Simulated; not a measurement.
## Pressure series in Ca(OH)2

The reference is Ca(OH)$_{2}$ (space group P-3m1, No. 164; a = 3.561 Å, c = 4.768 Å; layered).

Cell and atoms are relaxed at each pressure.

Levels (PAW): PBEsol (420 eV, scalar-relativistic without spin-orbit coupling); HSE06 (420 eV, spin-orbit coupling left out).

Band gaps by level, all at the geometries relaxed with PBEsol:

```json
[
 {"case": "base", "PBEsol": "4.19 eV", "HSE06": "6.11 eV"},
 {"case": "pressure −2 GPa", "PBEsol": "3.86 eV", "HSE06": "5.72 eV"},
 {"case": "pressure −1 GPa", "PBEsol": "4.07 eV", "HSE06": "5.97 eV"},
 {"case": "pressure 3 GPa", "PBEsol": "4.46 eV", "HSE06": "6.40 eV"},
 {"case": "pressure 15 GPa", "PBEsol": "5.12 eV", "HSE06": "7.12 eV"},
 {"case": "pressure 30 GPa", "PBEsol": "4.92 eV", "HSE06": "6.96 eV"},
 {"case": "pressure 50 GPa", "PBEsol": "4.47 eV", "HSE06": "6.51 eV"},
 {"case": "pressure 100 GPa", "PBEsol": "3.75 eV", "HSE06": "5.76 eV"}
]
```

Single points use the geometry relaxed with PBEsol. HSE06 was sampled on its mesh, a few special points and the semilocal edge points, so its gap is an upper bound. Load acts through the strain it causes; cell and atoms are relaxed under it. Stability against distortions was not tested. No other phases were tried under pressure. No dispersion term is included in the PBEsol runs.
